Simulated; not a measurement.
SiH3 on the 1x1 (111) surface of rock-salt TiN (cut with top plane Ti), one in a 2x2 cell, energies for each (31.2 Å²). Energies are against SiH4(g) − ½ H2(g), without zero-point or thermal terms; each row is named by its start.

Host crystal: rock-salt TiN, a metal or without a clear band gap (PBE).

All values below come from PBE (plane waves to 420 eV, PAW).

Model: 32 atoms (slab plus SiH3), slab 7.2 Å thick at the start under the adsorbate (thin: gaps and levels are the slab's own), 5x5x1 mesh, Fermi-Dirac 0.1 eV, dipole correction, 12 atoms held, the rest relaxed; each run with such symmetry as its start has; no spin-orbit, no U, no dispersion correction. Only the top Ti start was run with spin, so it is not strictly like for like with the other rows. Its moment is that of the whole cell, not of SiH3: the slab's own Ti atoms polarise (0.23 μB each on the bare bottom face).

A negative adsorption energy means that the adsorbate is more stable on the surface than in its reference. Starts that drift may end in the same place. Heights count from the host atoms within 0.3 Å of the top one.

```csv
starting site,E_ads (eV),height (Å),nearest host atom (Å),bonded to,Δ work function (eV),lateral drift (Å),moment (μB)
top Ti,-0.36,2.58,Ti 2.65,Ti,0.51,0.0,3.9
over N at depth 1.1 Å,-1.64,1.90,Ti 2.56,3 Ti,-0.38,0.0,–
hollow Ti-Ti-Ti over Ti at depth 2.3 Å,-1.71,1.88,Ti 2.56,3 Ti,-0.40,0.0,–
bridge Ti-Ti (span 3.0 Å) (the adsorbate came apart into SiH and 2 H; geometry given for Si),-3.21,1.86,Ti 2.54,3 Ti,0.00,0.9,–
```
